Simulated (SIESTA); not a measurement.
Worked example: relaxation of cell and atoms of BaMg6W (P4/mmm, 8 atoms in the cell) in SIESTA.

Level of theory: LDA PW92, numerical atomic orbitals TZP, PseudoDojo LDA standard norm-conserving potentials (rewritten from UPF to PSML) run with SIESTA.

```
CELL_PARAMETERS angstrom
      6.66290     0.00000     0.00000
      0.00000     6.66290     0.00000
      0.00000     0.00000     4.35240
ATOMIC_POSITIONS crystal
  Ba 0.00000 0.00000 0.50000
  Mg 0.00000 0.50000 0.50000
  Mg 0.50000 0.00000 0.50000
  Mg 0.71138 0.28862 0.00000
  Mg 0.28862 0.71138 0.00000
  Mg 0.71138 0.71138 0.00000
  Mg 0.28862 0.28862 0.00000
  W  0.50000 0.50000 0.50000
```

Reference input (self-consistent single point, DFT, LDA PW92, numerical atomic orbitals TZP, PseudoDojo LDA standard norm-conserving potentials (rewritten from UPF to PSML)): XC.functional = LDA; XC.authors = PW92; potentials = PseudoDojo LDA standard; PAO.BasisSize = TZP; PAO.EnergyShift = 0.005 Ry; MeshCutoff = 400 Ry; kgrid.MonkhorstPack = 3 3 5; OccupationFunction = FD; ElectronicTemperature = 0.1 eV; MaxSCFIterations = 150; SCF.Mixer.Method = Pulay; SCF.Mixer.Weight = 0.1. This run's input differs from it in these lines:

```diff
@@ -48,2 +48,7 @@
 Diag.ParallelOverK           true
+MD.TypeOfRun                 CG
+MD.Steps                     40
+MD.MaxForceTol               0.02 eV/Ang
+MD.VariableCell              true
+MD.MaxStressTol              0.05 GPa
 WriteForces                  true
```

Output (repeated stretches shortened):

```
        iscf     Eharris(eV)        E_KS(eV)     FreeEng(eV)     dDmax    Ef(eV) dHmax(eV)
   scf:    1   -12464.011163   -12497.425310   -12497.561211  2.469270 -3.905759  6.742833
   scf:    2   -12498.479571   -12498.144609   -12498.268509  0.115177 -4.002035  3.014678
   scf:    3   -12498.560249   -12498.359943   -12498.488266  0.072381 -4.028259  2.602550
   scf:    4   -12498.771418   -12498.659734   -12498.808958  0.273560 -4.108286  0.993342
   scf:    5   -12498.620625   -12498.670278   -12498.821799  0.131453 -4.081036  0.828831
   [... 5 lines left out ...]
   scf:   11   -12498.703696   -12498.703462   -12498.849664  0.001788 -4.107608  0.003593
   scf:   12   -12498.703518   -12498.703492   -12498.849663  0.000204 -4.107896  0.005912
   scf:   13   -12498.703437   -12498.703465   -12498.849664  0.000140 -4.107764  0.000067
   scf:   14   -12498.703465   -12498.703465   -12498.849664  0.000003 -4.107762  0.000027
SCF Convergence by DM+H criterion
max |DM_out - DM_in|         :     0.0000033120
max |H_out - H_in|      (eV) :     0.0000274114
SCF cycle converged after 14 iterations

Using DM_out to compute the final energy and forces

siesta: E_KS(eV) =           -12498.7035

siesta: E_KS - E_eggbox =    -12498.7035

siesta: Atomic forces (eV/Ang):
     1    0.000000    0.000000   -0.000000
     2   -0.000000    0.000000   -0.000000
     3    0.000000   -0.000000   -0.000000
     4   -0.155280    0.155280   -0.000000
     5    0.155280   -0.155280   -0.000000
     6   -0.155280   -0.155280   -0.000000
     7    0.155280    0.155280    0.000000
     8    0.000000    0.000000    0.000000
   Tot   -0.000000   -0.000000   -0.000000
   Max    0.155280
   Res    0.089651    sqrt( Sum f_i^2 / 3N )
   Max    0.155280    constrained

   [... lines left out ...]
siesta: Pressure (static):          9.52784845  kBar
siesta: Pressure (total):          9.52784845  kBar
No target stress found, assuming hydrostatic MD.TargetPressure.
Target stress (kBar)
outcell: Cell volume (Ang**3)        :    199.5503
        iscf     Eharris(eV)        E_KS(eV)     FreeEng(eV)     dDmax    Ef(eV) dHmax(eV)
siesta: Pressure (static):          0.03030264  kBar
siesta: Pressure (total):          0.03030264  kBar
outcell: Cell volume (Ang**3)        :    199.5503
siesta: FreeEng =    -12498.962849
   [... lines left out ...]

             -0.066

mulliken: Qtot =       84.000

Mulliken Atomic Populations:
Atom #   charge [q] valence [e]  Species
     1     1.414298    8.585702  Ba
     2    -0.108803   10.108803  Mg
     3    -0.108803   10.108803  Mg
     4    -0.285860   10.285860  Mg
     5    -0.285860   10.285860  Mg
     6    -0.285860   10.285860  Mg
     7    -0.285860   10.285860  Mg
     8    -0.053252   14.053252  W
 Total     0.000000
```

The run converged. 

Summary of the result:
```
Item                                                                             Value
------------------------------------  ------------------------------------------------
Free energy E − TS                                                      -12498.9628 eV
Fermi level (on the code's own zero)                                          -4.05 eV
Pressure                                                                      0.00 GPa
Largest force (vector length)                                               0.002 eV/Å
Final cell                            a = b = 6.943 Å, c = 4.139 Å, α = β = γ = 90.00°
Final volume per atom                                                         24.94 Å³
Relaxation steps                                                                    12
```

The starting cell comes from a database of computed structures (which also holds hypothetical and non-ambient phases and stackings), without a prior relaxation at this level. Its lattice was rescaled by a random factor within 2.5 % of one. Spin polarisation is off. Values carry the incompleteness of an atom-centred basis.

Cost on one core of a shared machine: roughly 6 min.
